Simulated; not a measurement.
Structure of beta Ga2O3, O vacancy (periodic cell): The frame is taken from a snapshot of dynamics held at 150 K (mean kinetic temperature of the stretch 157 K), run with the CHGNet potential and a short-range wall. The name is that of the starting crystal, which the dynamics can distort; the cell is held at a set size, which can lie a per cent or two off the relaxed lattice, and any defect was built in by hand and is neutral. The stretch lasted under a few ps.

```
CELL_PARAMETERS angstrom
     12.63511     0.00000     0.00000
      0.00000     9.38406     0.00000
     -2.82300     0.00000    11.58557
ATOMIC_POSITIONS crystal
  Ga 0.08738 0.00837 0.39472
  Ga 0.42792 0.14999 0.14056
  Ga 0.15347 0.15912 0.15277
  Ga 0.33944 0.00144 0.34508
  O  0.16376 0.99529 0.05312
  O  0.33868 0.16670 0.44553
  O  0.17530 0.99838 0.28245
  O  0.32816 0.16214 0.22559
  O  0.49785 0.98347 0.12091
  O  0.99686 0.17212 0.36788
  Ga 0.59500 0.16375 0.40736
  Ga 0.90260 0.99118 0.10082
  Ga 0.66199 0.99199 0.15339
  Ga 0.83798 0.18082 0.34373
  O  0.65037 0.16444 0.05898
  O  0.82723 0.01370 0.44743
  O  0.67016 0.16447 0.28400
  O  0.82594 0.00337 0.22377
  O  0.99353 0.16302 0.12729
  O  0.50535 0.99560 0.36372
  Ga 0.09524 0.99721 0.89312
  Ga 0.41708 0.16762 0.60241
  Ga 0.15362 0.18053 0.64790
  Ga 0.34762 0.98237 0.82107
  O  0.16232 0.01644 0.55380
  O  0.17969 0.00110 0.77904
  O  0.34274 0.16404 0.72879
  O  0.49610 0.99814 0.63072
  O  0.00975 0.16894 0.87288
  Ga 0.58781 0.16418 0.89640
  Ga 0.91021 0.01760 0.60003
  Ga 0.66552 0.99944 0.66697
  Ga 0.84678 0.16822 0.84649
  O  0.66144 0.16509 0.56832
  O  0.83422 0.99484 0.94661
  O  0.67605 0.17054 0.79143
  O  0.83460 0.00682 0.72833
  O  0.99182 0.17377 0.62743
  O  0.50768 0.99311 0.86999
  Ga 0.08352 0.33668 0.38360
  Ga 0.40370 0.49658 0.09573
  Ga 0.16147 0.48996 0.15993
  Ga 0.34834 0.33943 0.35021
  O  0.16753 0.32539 0.05674
  O  0.33715 0.49525 0.44504
  O  0.17155 0.33474 0.27659
  O  0.32808 0.50023 0.21775
  O  0.48752 0.32601 0.13188
  O  0.00100 0.50767 0.37606
  Ga 0.57943 0.49429 0.38876
  Ga 0.90754 0.33013 0.10799
  Ga 0.65348 0.33297 0.16925
  Ga 0.83756 0.51199 0.34912
  O  0.65575 0.49788 0.06283
  O  0.82975 0.34056 0.44892
  O  0.67307 0.49009 0.28947
  O  0.82150 0.33647 0.22010
  O  0.99720 0.49401 0.13314
  O  0.49810 0.32148 0.37031
  Ga 0.10053 0.32720 0.90093
  Ga 0.41373 0.50455 0.60131
  Ga 0.15313 0.51326 0.65017
  Ga 0.34768 0.34730 0.82849
  O  0.15838 0.33894 0.54658
  O  0.32838 0.49612 0.93908
  O  0.18665 0.32312 0.78618
  O  0.32360 0.51100 0.70919
  O  0.50027 0.33238 0.62662
  O  0.01407 0.49056 0.87133
  Ga 0.59537 0.49841 0.90318
  Ga 0.91627 0.34373 0.60493
  Ga 0.65991 0.33873 0.66161
  Ga 0.84773 0.49260 0.85207
  O  0.65722 0.49784 0.55590
  O  0.83832 0.32086 0.95104
  O  0.67713 0.50769 0.78963
  O  0.83386 0.33215 0.72043
  O  0.00044 0.51255 0.62770
  O  0.50292 0.32999 0.87528
  Ga 0.08537 0.67029 0.39413
  Ga 0.39596 0.83133 0.09705
  Ga 0.14734 0.83321 0.15154
  Ga 0.34294 0.66274 0.34454
  O  0.15788 0.66277 0.05687
  O  0.33906 0.82603 0.44375
  O  0.16859 0.67276 0.28202
  O  0.32401 0.83501 0.21580
  O  0.48888 0.66790 0.12029
  O  0.00222 0.84086 0.37315
  Ga 0.58693 0.82660 0.39639
  Ga 0.90579 0.65953 0.11035
  Ga 0.65638 0.66645 0.15597
  Ga 0.84168 0.84483 0.34741
  O  0.65729 0.82690 0.05519
  O  0.84198 0.67738 0.44303
  O  0.66854 0.82530 0.27978
  O  0.82064 0.66210 0.21502
  O  0.98911 0.82784 0.12894
  O  0.49737 0.65992 0.36760
  Ga 0.09321 0.66094 0.89271
  Ga 0.41041 0.82782 0.59557
  Ga 0.15531 0.84322 0.65138
  Ga 0.34341 0.67015 0.83937
  O  0.15495 0.68177 0.55001
  O  0.33200 0.83418 0.93485
  O  0.17860 0.66655 0.78220
  O  0.32332 0.82640 0.70893
  O  0.49682 0.66871 0.63014
  O  0.00776 0.83525 0.87283
  Ga 0.59457 0.82461 0.89437
  Ga 0.91122 0.67161 0.60435
  Ga 0.66446 0.66653 0.65825
  Ga 0.84521 0.82715 0.84278
  O  0.65428 0.83570 0.55207
  O  0.85773 0.65297 0.94567
  O  0.67698 0.82926 0.78363
  O  0.82910 0.66769 0.71668
  O  0.99438 0.84701 0.63280
  O  0.50625 0.66146 0.86928
```

All values below come from PBE, scalar-relativistic without spin-orbit coupling (plane waves to 420 eV, PAW). Sampling: the zone centre alone; Fermi-Dirac width 0.01 eV; collinear spin, started from moments on atoms next to the defect (it ended at a net 0.0 μB; no other start was tried, so the spin state can be metastable).

### Question
What static pressure (without the ions' kinetic part) does the frame have on this sampling and cutoff?

### Answer
-4.00 GPa

### Question
What forces act on the atoms?

### Answer

```csv
atom,Fx,Fy,Fz
Ga1,0.02,-0.22,-0.04
Ga2,0.79,-0.02,0.04
Ga3,0.03,0.22,0.25
Ga4,0.26,-0.58,-0.10
O5,-0.03,0.28,-0.17
O6,0.02,0.08,0.60
O7,-0.63,0.34,0.08
O8,-0.76,0.01,-0.04
O9,-0.74,0.86,-0.09
O10,0.53,-0.01,0.21
Ga11,-0.14,-0.85,0.16
Ga12,0.60,0.89,0.45
Ga13,-0.36,0.40,0.26
Ga14,-0.30,-0.43,0.08
O15,0.19,0.09,-0.26
O16,0.44,-0.30,-0.07
O17,-0.17,0.35,0.37
O18,-0.20,-0.40,-0.69
O19,-0.34,-0.59,0.03
O20,-0.09,0.66,0.36
Ga21,-0.53,0.28,-0.03
Ga22,-0.07,-0.54,-0.14
Ga23,0.13,-0.32,0.58
Ga24,-0.03,0.02,-0.19
O25,-0.13,-0.48,-0.43
O26,0.07,0.24,0.19
O27,-0.54,0.29,-0.01
O28,-0.04,-0.43,-0.14
O29,0.30,-0.77,0.05
Ga30,0.15,-0.31,0.89
Ga31,-1.07,-1.99,0.36
Ga32,-0.49,0.02,-0.38
Ga33,0.06,-0.67,-0.03
O34,0.06,0.18,-1.11
O35,0.06,-0.20,-0.22
O36,0.35,-0.06,-0.53
O37,-0.47,-0.31,-0.94
O38,1.42,1.19,0.26
O39,-0.27,-0.09,0.11
Ga40,-0.16,0.48,0.81
Ga41,0.26,0.40,0.23
Ga42,-0.39,1.01,-0.45
Ga43,-1.42,-1.19,-0.82
O44,0.25,-0.14,0.10
O45,0.02,0.73,0.56
O46,0.22,-0.29,0.51
O47,-0.36,-0.18,0.13
O48,0.30,0.37,-0.34
O49,-0.14,-0.79,-0.18
Ga50,0.20,-0.26,1.51
Ga51,0.44,-0.13,0.06
Ga52,0.35,-0.48,-0.76
Ga53,0.27,-0.83,-0.31
O54,0.04,-0.30,-0.48
O55,0.67,0.36,0.47
O56,-0.18,0.50,-0.31
O57,0.13,-0.19,-0.02
O58,-0.53,-0.05,-0.07
O59,1.66,0.56,0.36
Ga60,-0.26,0.25,-0.32
Ga61,0.33,-0.67,-0.03
Ga62,1.23,0.10,-0.14
Ga63,-0.35,0.46,-0.71
O64,-0.25,0.43,0.24
O65,0.64,0.00,0.15
O66,-0.30,-0.18,-0.33
O67,0.13,-0.69,0.21
O68,-0.75,0.92,0.12
O69,-0.29,0.10,-0.19
Ga70,-0.52,-0.26,0.07
Ga71,-0.86,0.13,-0.39
Ga72,0.39,-0.34,0.13
Ga73,0.38,-0.88,-0.53
O74,-0.10,0.30,-0.62
O75,0.02,1.02,-0.18
O76,0.46,-0.55,-0.19
O77,-0.69,0.56,0.25
O78,-0.72,-0.77,-0.03
O79,0.17,0.63,0.14
Ga80,0.16,0.68,-0.24
Ga81,0.78,-0.61,-0.15
Ga82,0.74,-0.88,0.55
Ga83,-1.04,0.48,-0.98
O84,0.09,-0.06,-0.53
O85,-0.09,0.53,-0.39
O86,0.55,-0.41,0.13
O87,-0.49,-0.05,0.17
O88,-0.35,-0.66,-0.05
O89,-0.01,0.27,0.01
Ga90,-0.17,0.30,-0.35
Ga91,1.42,-0.50,-0.92
Ga92,-0.74,0.12,0.22
Ga93,-0.23,0.31,-0.05
O94,0.65,0.06,-0.73
O95,-0.22,0.02,0.94
O96,0.58,0.11,0.27
O97,-0.46,0.09,0.59
O98,-0.12,0.18,0.07
O99,0.87,0.26,0.26
Ga100,-0.46,0.48,1.04
Ga101,0.50,1.01,0.62
Ga102,-0.37,0.17,0.04
Ga103,-0.21,-0.62,0.03
O104,0.13,-0.47,0.33
O105,0.28,0.31,0.56
O106,-0.35,-0.07,-0.47
O107,0.34,0.33,-0.16
O108,0.37,-0.41,-0.02
O109,0.25,-0.77,0.02
Ga110,-0.71,0.46,0.62
Ga111,0.23,1.45,-0.41
Ga112,-0.47,0.02,-0.51
Ga113,0.58,0.43,0.41
O114,0.37,-0.33,0.79
O115,-0.70,1.05,0.57
O116,0.62,0.04,-0.26
O117,-0.29,0.04,-0.03
O118,-0.18,-0.35,-0.42
O119,-0.19,0.03,0.07
```
(forces in eV/Å)
